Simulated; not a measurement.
## BAs (I-4m2): band-edge transport data

Given:

```
AsB
1.0
    0.00000     2.35220     2.60171
    2.35220     0.00000     2.60171
    2.35220     2.35220     0.00000
B As
1 1
Direct
  0.00000   0.00000   0.00000
  0.25000   0.25000   0.25000
```

Calculation: PBE with spin-orbit coupling, rigid bands (plane waves, PAW). Condition of this run: uniaxial stress along [001] of -22.4 GPa (compression positive) (the target of the relaxation). Geometry: cell and atoms relaxed with PBEsol, then loaded as said.

- band gap: 0.44 eV
- electron conductivity mass (300 K, dilute): 0.37 (x), 0.37 (y), 0.24 (z) mₑ
- hole conductivity mass (300 K, dilute): 0.29 (x), 0.29 (y), 0.23 (z) mₑ
- effective density of states N_c (300 K): 2.4e19 cm⁻³
- effective density of states N_v (300 K): 3.9e18 cm⁻³
- density-of-states mass, electrons: 0.97 mₑ
- density-of-states mass, holes: 0.29 mₑ
- Seebeck coefficient, n-type 1e19 cm⁻³, 300 K: -291 μV/K
- best n-type power factor at 300 K for τ = 10 fs (best axis; densities from 1e16 to 1e21 cm⁻³ tried, whether or not they can be reached): 15.7 μW/(cm·K²) at 1e20 cm⁻³
- Seebeck coefficient, p-type 1e19 cm⁻³, 300 K: 209 μV/K
- best p-type power factor at 300 K for τ = 10 fs (best axis; densities from 1e16 to 1e21 cm⁻³ tried, whether or not they can be reached): 8.2 μW/(cm·K²) at 1e20 cm⁻³

Rigid bands; masses and Seebeck coefficients take one relaxation time τ for all states and one kind of carrier; polarons and phonon drag are left out. Geometry: cell and atoms relaxed with PBEsol.
